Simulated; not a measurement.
A 160-atom cell of H on the O site in beta Ga2O3, charge +1, off equilibrium (a step of a relaxation). Method: PBE, PAW (plane waves to 420 eV). Γ-point k-points, no spin polarisation. The relaxation began from host sites, with small random moves. Other starts of this defect can end lower.

```
160
Lattice="12.455 0.000 0.002 0.000 12.334 0.000 -2.785 0.000 11.420" Properties=species:S:1:pos:R:3 pbc="T T T"
Ga    -0.016    -0.004     4.590
Ga     1.525     1.541     1.735
Ga     3.300    -0.008     3.919
Ga     4.831     1.543     1.179
Ga     6.247     1.536     4.538
Ga     7.765    -0.005     1.787
Ga     9.556     1.556     3.968
Ga    11.009     0.042     1.169
H     -0.968     1.572     4.292
O      1.887     0.006     0.620
O      1.358     0.019     3.278
O      3.452     1.534     2.487
O      2.959     1.549     5.086
O      5.812     0.002     1.467
O      5.247     0.003     4.251
O      8.111     1.542     0.632
O      7.658     1.551     3.196
O      9.693     0.016     2.429
O      9.234    -0.022     5.108
O     12.056     1.584     1.511
Ga    -1.381    -0.009    10.248
Ga     0.178     1.492     7.507
Ga     1.897     0.002     9.626
Ga     3.428     1.550     6.886
Ga     4.842     1.536    10.253
Ga     6.367     0.002     7.498
Ga     8.126     1.541     9.623
Ga     9.711     0.011     6.911
O     -2.382     1.543     9.945
O      0.478     0.019     6.389
O     -0.011    -0.002     8.927
O      2.062     1.534     8.192
O      1.561     1.549    10.803
O      4.428    -0.005     7.171
O      3.848     0.003     9.945
O      6.712     1.546     6.327
O      6.221     1.542     8.942
O      8.287     0.008     8.196
O      7.789    -0.008    10.804
O     10.660     1.527     7.121
Ga     0.015     3.119     4.586
Ga     1.536     4.616     1.796
Ga     3.293     3.076     3.920
Ga     4.824     4.632     1.180
Ga     6.244     4.619     4.534
Ga     7.768     3.092     1.793
Ga     9.467     4.618     3.928
Ga    10.996     3.067     1.157
O     -1.038     4.596     4.246
O      1.880     3.076     0.628
O      1.425     3.122     3.232
O      3.450     4.619     2.488
O      2.958     4.633     5.088
O      5.822     3.091     1.473
O      5.238     3.083     4.236
O      8.108     4.625     0.615
O      7.615     4.625     3.231
O      9.644     3.046     2.512
O      9.194     3.048     5.042
O     12.055     4.625     1.463
Ga    -1.374     3.079    10.252
Ga     0.153     4.622     7.506
Ga     1.900     3.086     9.621
Ga     3.431     4.633     6.888
Ga     4.839     4.622    10.251
Ga     6.369     3.085     7.496
Ga     8.141     4.627     9.632
Ga     9.657     3.063     6.828
O     -2.369     4.626     9.954
O      0.483     3.057     6.386
O     -0.009     3.077     8.940
O      2.057     4.630     8.192
O      1.560     4.619    10.804
O      4.427     3.075     7.176
O      3.857     3.088     9.954
O      6.710     4.623     6.327
O      6.221     4.632     8.939
O      8.286     3.079     8.203
O      7.782     3.082    10.794
O     10.660     4.630     7.186
Ga     0.005     6.166     4.531
Ga     1.546     7.706     1.795
Ga     3.291     6.161     3.916
Ga     4.816     7.714     1.176
Ga     6.247     7.712     4.543
Ga     7.760     6.160     1.798
Ga     9.518     7.714     3.917
Ga    11.052     6.175     1.171
O     -0.995     7.707     4.244
O      1.875     6.161     0.626
O      1.375     6.172     3.219
O      3.455     7.710     2.477
O      2.954     7.713     5.096
O      5.820     6.158     1.468
O      5.242     6.162     4.236
O      8.115     7.712     0.619
O      7.605     7.700     3.228
O      9.690     6.166     2.480
O      9.186     6.159     5.090
O     12.051     7.708     1.478
Ga    -1.381     6.158    10.245
Ga     0.150     7.705     7.497
Ga     1.910     6.164     9.635
Ga     3.437     7.704     6.880
Ga     4.848     7.713    10.240
Ga     6.376     6.168     7.513
Ga     8.128     7.713     9.622
Ga     9.652     6.160     6.884
O     -2.381     7.714     9.946
O      0.491     6.175     6.330
O     -0.018     6.170     8.929
O      2.068     7.703     8.190
O      1.564     7.717    10.795
O      4.426     6.165     7.170
O      3.843     6.162     9.959
O      6.713     7.704     6.341
O      6.220     7.716     8.937
O      8.292     6.158     8.198
O      7.798     6.166    10.799
O     10.654     7.700     7.178
Ga     0.013     9.252     4.529
Ga     1.537    10.793     1.803
Ga     3.292     9.249     3.910
Ga     4.822    10.791     1.183
Ga     6.242    10.801     4.537
Ga     7.769     9.242     1.794
Ga     9.562    10.840     3.920
Ga    11.044     9.246     1.172
O     -1.042    10.803     4.261
O      1.878     9.242     0.626
O      1.378     9.242     3.230
O      3.450    10.791     2.492
O      2.958    10.784     5.090
O      5.824     9.250     1.477
O      5.245     9.254     4.251
O      8.102    10.795     0.618
O      7.605    10.798     3.232
O      9.688     9.246     2.480
O      9.180     9.259     5.090
O     12.052    10.796     1.462
Ga    -1.375     9.246    10.253
Ga     0.151    10.794     7.497
Ga     1.904     9.245     9.634
Ga     3.437    10.797     6.879
Ga     4.853    10.793    10.255
Ga     6.368     9.255     7.498
Ga     8.128    10.788     9.622
Ga     9.664     9.257     6.888
O     -2.380    10.786     9.946
O      0.484     9.245     6.327
O     -0.020     9.245     8.936
O      2.061    10.793     8.187
O      1.553    10.794    10.797
O      4.421     9.250     7.183
O      3.846     9.248     9.946
O      6.715    10.790     6.325
O      6.208    10.795     8.942
O      8.295     9.258     8.193
O      7.784     9.248    10.792
O     10.655    10.799     7.185
```

Problem. Which atoms (counted from 1) feel the largest forces, and how much energy is released by the end of this relaxation?

Solution. 
```json
[
 {"atom": "Ga7", "Fx": "-2.08", "Fy": "-0.71", "Fz": "-1.36", "size (eV/Å)": "2.58"},
 {"atom": "Ga127", "Fx": "-1.26", "Fy": "-1.28", "Fz": "-0.46", "size (eV/Å)": "1.85"},
 {"atom": "O30", "Fx": "-0.14", "Fy": "-0.24", "Fz": "-1.74", "size (eV/Å)": "1.77"},
 {"atom": "O51", "Fx": "-1.46", "Fy": "-0.47", "Fz": "0.72", "size (eV/Å)": "1.70"},
 {"atom": "Ga68", "Fx": "-0.18", "Fy": "0.73", "Fz": "1.48", "size (eV/Å)": "1.66"}
]
```
Relaxation lowers the energy by 1.36 eV.
